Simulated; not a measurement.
Terminations of the (110) surface of bcc Nb, measured from the surface 'clean 1x1'. Atoms come from or go to: Co: hcp Co, ferromagnetic, Cr: bcc Cr, antiferromagnetic, Fe: bcc Fe, ferromagnetic, Mn: fcc-type Mn, layered antiferromagnet, Nb: bcc Nb, Os: hcp Os, Pt: fcc Pt, Re: hcp Re, Rh: fcc Rh, Sn: beta tin. ΔE is the energy of forming the row's surface from that one (negative: more stable at these reservoirs); the vacuum level's shift is aligned on the shared bottom. No zero-point or thermal terms. These are constructed structures in small cells; real faces may alloy, dewet or reconstruct in larger ones, and not all known structures of the face are among them. Slabs of about 11 Å with all that they carry, Fermi-Dirac smearing of 0.1 eV. Bottom of the slabs: a bare face, its two planes held. Relaxed from the named starts with such symmetry as they have, on meshes of like density; energies extrapolated to zero smearing; no spin-orbit coupling, no U. Spin-polarised runs, if any, are marked in brackets, and their order is one that fits the cell; the others ran without spin. A dash marks a value that is undefined for that row (no clear gap, or no work function of a gapped slab) or was not read reliably on its mesh.

Method: PBE (plane waves to 420 eV, PAW).

| surface | atoms added per 1x1 | ΔE per 1x1 (eV) | shift of the vacuum level (eV) | work function (eV) |
|---|---|---|---|---|
| a cell of two sites (a+b, b-a) surface alloy, Mn on one Nb site of the top plane [spin, 2.0 μB a cell] | +0.5 Mn, -0.5 Nb | (withheld) | -0.35 | 4.13 |
| clean 1x1 | none | 0.00 | 0.00 | 4.49 |
| a pseudomorphic layer of Re in the host's stacking | +1 Re | (withheld) | 0.06 | 4.55 |
| a pseudomorphic layer of Sn in the host's stacking | +1 Sn | -0.62 | -0.20 | 4.29 |
| a layer of Pt in place of the second plane | -1 Nb, +1 Pt | -0.56 | 0.10 | 4.59 |
| a pseudomorphic layer of Os in the host's stacking | +1 Os | (withheld) | 0.10 | 4.59 |
| a layer of Rh in place of the second plane | -1 Nb, +1 Rh | (withheld) | -0.02 | 4.47 |
| a layer of Re in place of the third plane | -1 Nb, +1 Re | -0.38 | 0.02 | 4.50 |
| a pseudomorphic layer of Fe in the host's stacking [spin, 2.3 μB a cell] | +1 Fe | 0.26 | -0.52 | 3.98 |
| a pseudomorphic layer of Pt in the host's stacking | +1 Pt | -1.07 | 0.14 | 4.63 |
| a pseudomorphic layer of Cr in the host's stacking [spin, 2.8 μB a cell] | +1 Cr | (withheld) | -0.91 | 3.59 |
| a layer of Co in place of the second plane [spin, 0.8 μB a cell] | +1 Co, -1 Nb | 0.33 | 0.03 | 4.53 |

Q: What belongs in the gaps?

A: 
- a cell of two sites (a+b, b-a) surface alloy, Mn on one Nb site of the top plane [spin, 2.0 μB a cell], ΔE per 1x1 (eV): 0.10
- a pseudomorphic layer of Re in the host's stacking, ΔE per 1x1 (eV): 0.27
- a pseudomorphic layer of Os in the host's stacking, ΔE per 1x1 (eV): 0.37
- a layer of Rh in place of the second plane, ΔE per 1x1 (eV): -0.31
- a pseudomorphic layer of Cr in the host's stacking [spin, 2.8 μB a cell], ΔE per 1x1 (eV): 0.78
